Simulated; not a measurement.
Starting structure for the (113) surface of silicon, 1 pair of surface atoms bonded, Cl on 3 of 4 dangling bonds, none on a one-bond Si at depth 0.4 Å (bottom of the slab: built like the top, H on every dangling bond, free).

```yaml
crystal:
  lattice:
    - [7.73575, 0.00000, 0.00000]
    - [1.93394, 6.41414, 0.00000]
    - [0.00000, 0.00000, 33.00000]
  atoms:
    - { symbol: Si, position: [0.10077, 0.00000, 0.28475] }
    - { symbol: Si, position: [0.39923, 0.00000, 0.28475] }
    - { symbol: Si, position: [0.40909, 0.36364, 0.29724] }
    - { symbol: Si, position: [0.90909, 0.36364, 0.29724] }
    - { symbol: Si, position: [0.13636, 0.45455, 0.33473] }
    - { symbol: Si, position: [0.63636, 0.45455, 0.33473] }
    - { symbol: Si, position: [0.54545, 0.81818, 0.34722] }
    - { symbol: Si, position: [0.04545, 0.81818, 0.34722] }
    - { symbol: Si, position: [0.27273, 0.90909, 0.38470] }
    - { symbol: Si, position: [0.77273, 0.90909, 0.38470] }
    - { symbol: Si, position: [0.68182, 0.27273, 0.39720] }
    - { symbol: Si, position: [0.18182, 0.27273, 0.39720] }
    - { symbol: Si, position: [0.40909, 0.36364, 0.43468] }
    - { symbol: Si, position: [0.90909, 0.36364, 0.43468] }
    - { symbol: Si, position: [0.81818, 0.72727, 0.44717] }
    - { symbol: Si, position: [0.31818, 0.72727, 0.44717] }
    - { symbol: Si, position: [0.54545, 0.81818, 0.48466] }
    - { symbol: Si, position: [0.04545, 0.81818, 0.48466] }
    - { symbol: Si, position: [0.95455, 0.18182, 0.49715] }
    - { symbol: Si, position: [0.45455, 0.18182, 0.49715] }
    - { symbol: Si, position: [0.68182, 0.27273, 0.53464] }
    - { symbol: Si, position: [0.18182, 0.27273, 0.53464] }
    - { symbol: Si, position: [0.09091, 0.63636, 0.54713] }
    - { symbol: Si, position: [0.59091, 0.63636, 0.54713] }
    - { symbol: Si, position: [0.81818, 0.72727, 0.58461] }
    - { symbol: Si, position: [0.31818, 0.72727, 0.58461] }
    - { symbol: Si, position: [0.22727, 0.09091, 0.59711] }
    - { symbol: Si, position: [0.72727, 0.09091, 0.59711] }
    - { symbol: Si, position: [0.95455, 0.18182, 0.63459] }
    - { symbol: Si, position: [0.45455, 0.18182, 0.63459] }
    - { symbol: Si, position: [0.36364, 0.54545, 0.64709] }
    - { symbol: Si, position: [0.86364, 0.54545, 0.64709] }
    - { symbol: Si, position: [0.09091, 0.63636, 0.68457] }
    - { symbol: Si, position: [0.59091, 0.63636, 0.68457] }
    - { symbol: Si, position: [0.39923, 0.00000, 0.69707] }
    - { symbol: Si, position: [0.10077, 0.00000, 0.69707] }
    - { symbol: H, position: [0.06183, 0.93987, 0.24334] }
    - { symbol: H, position: [0.46823, 0.93987, 0.24334] }
    - { symbol: H, position: [0.38069, 0.47724, 0.25821] }
    - { symbol: H, position: [0.88069, 0.47724, 0.25821] }
    - { symbol: Cl, position: [0.63179, 0.47286, 0.74075] }
    - { symbol: Cl, position: [0.45527, 0.08654, 0.75666] }
    - { symbol: Cl, position: [0.00146, 0.08654, 0.75666] }
```

Calculation: PBE (plane waves to 420 eV, PAW).

Slab: 43 atoms, 16.9 Å thick at the start with caps and adatoms; k 4x5x1, smearing 0.025 eV, dipole-corrected; 4 atoms held, the rest relaxed; no symmetry held; spin-polarised, no spin-orbit, no U. Held atoms (counted from 1): 17, 18, 19, 20.

Task: Which atoms move most when this structure relaxes, how far, and what energy is gained?

Result: the energy falls by 1.05 eV. In PBE it is, or lies within 0.01 eV a 1x1 cell of, the lowest of the 2 structures of its composition computed so far; subsurface sites and larger cells were not tried. Moves over a fifth of the largest (Å, atoms counted from 1):

| atom | Δx | Δy | Δz |
|---|---|---|---|
| Cl41 | -0.01 | 0.39 | 0.05 |
| H37 | -0.20 | -0.16 | 0.25 |
| Cl42 | 0.12 | 0.12 | -0.32 |
| H38 | 0.13 | -0.17 | 0.20 |
| Cl43 | -0.06 | 0.09 | -0.24 |
| Si35 | 0.05 | -0.03 | -0.18 |
| Si1 | -0.07 | 0.06 | 0.14 |
| Si36 | -0.06 | -0.05 | -0.12 |
| Si2 | 0.04 | 0.03 | 0.13 |
| Si33 | 0.07 | 0.06 | -0.07 |
| H39 | -0.09 | -0.06 | -0.02 |
| Si5 | 0.02 | 0.08 | 0.06 |
| Si34 | -0.06 | 0.06 | -0.04 |
| Si3 | -0.07 | -0.05 | 0.02 |
| Si6 | -0.01 | -0.07 | -0.06 |
| Si7 | -0.06 | -0.05 | -0.03 |
| Si8 | 0.06 | 0.06 | 0.04 |
| Si9 | 0.02 | -0.01 | 0.08 |
| Si32 | 0.01 | 0.06 | 0.06 |
| H40 | 0.09 | -0.01 | 0.00 |
| Si4 | 0.08 | -0.01 | 0.03 |
| Si10 | -0.03 | 0.01 | -0.07 |
| Si31 | -0.01 | -0.06 | -0.05 |

Path of the relaxation:

```tsv
step	E − E_final (eV)	largest force component (eV/Å)
1	1.046	1.742
2	0.104	0.445
3	0.021	0.143
4	0.008	0.072
6	0.001	0.022
7	0.000	0.009
```
